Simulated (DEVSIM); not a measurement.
Structure: Al/ZrO2/p-Ge capacitor, at 500 K.

```tsv
layer (left to right)	material	thickness (nm)	Na (cm⁻³)
1	ZrO2	5.40	-
2	Ge	5400	1.2e16
```

Metal gate on the left, work function 4.1 eV. Fixed charge at the semiconductor interface 1.5e11 cm⁻² (in units of +e); no interface traps.

The device is made up for the run: typed textbook-type constants, with dimensions and the other settings drawn at random. Values at 300 K; Nc and Nv go as T^1.5, mobilities as T to minus their exponent, the gap by Varshni's rule with the affinity fixed.

| parameter | ZrO2 | Ge |
|---|---|---|
| gap (eV) | 5.7 | 0.664 |
| affinity (eV) | 2.6 | 4 |
| permittivity | 25 | 16 |
| Nc (cm⁻³) | - | 1.04e19 |
| Nv (cm⁻³) | - | 6e18 |
| Varshni α (eV/K) | - | 0.000477 |
| Varshni β (K) | - | 235 |

Simulated with DEVSIM: 1D Poisson equation in equilibrium, Boltzmann statistics, complete ionisation; no quantum confinement or tunnelling. Metal contacts follow the ideal Schottky-Mott rule: no Fermi-level pinning, no interface dipoles.

Q: Tabulate band edges, carrier densities and field at -0.15 V on the gate.

A: Energies count from the Fermi level of the right contact; mesh points crowd at the junctions.

```
x (μm)    Ec (eV)  Ev (eV)  n (cm⁻³)  p (cm⁻³)  field (V/cm)
--------  -------  -------  --------  --------  ------------
0.000       1.650   -4.050     < 1e2     < 1e2          2900
0.001204    1.650   -4.050     < 1e2     < 1e2          2900
0.002965    1.651   -4.049     < 1e2     < 1e2          2900
0.004620    1.651   -4.049     < 1e2     < 1e2          2900
0.006169    0.253   -0.329    6.3e16    6.3e15         21000
0.008591    0.258   -0.324    5.6e16    7.0e15         19000
0.01373     0.267   -0.315    4.5e16    8.6e15         16000
0.03230     0.289   -0.293    2.7e16    1.4e16          8600
0.06752     0.307   -0.275    1.8e16    2.2e16          2800
0.1422      0.315   -0.267    1.5e16    2.6e16           240
0.3154      0.316   -0.266    1.5e16    2.7e16           ≈ 0
0.9244      0.316   -0.266    1.5e16    2.7e16           ≈ 0
2.079       0.316   -0.266    1.5e16    2.7e16           ≈ 0
3.782       0.316   -0.266    1.5e16    2.7e16           ≈ 0
4.857       0.316   -0.266    1.5e16    2.7e16           ≈ 0
5.163       0.316   -0.266    1.5e16    2.7e16           ≈ 0
5.295       0.316   -0.266    1.5e16    2.7e16           ≈ 0
5.357       0.316   -0.266    1.5e16    2.7e16           ≈ 0
5.390       0.316   -0.266    1.5e16    2.7e16           ≈ 0
5.399       0.316   -0.266    1.5e16    2.7e16           ≈ 0
5.403       0.316   -0.266    1.5e16    2.7e16           ≈ 0
5.405       0.316   -0.266    1.5e16    2.7e16           ≈ 0
```
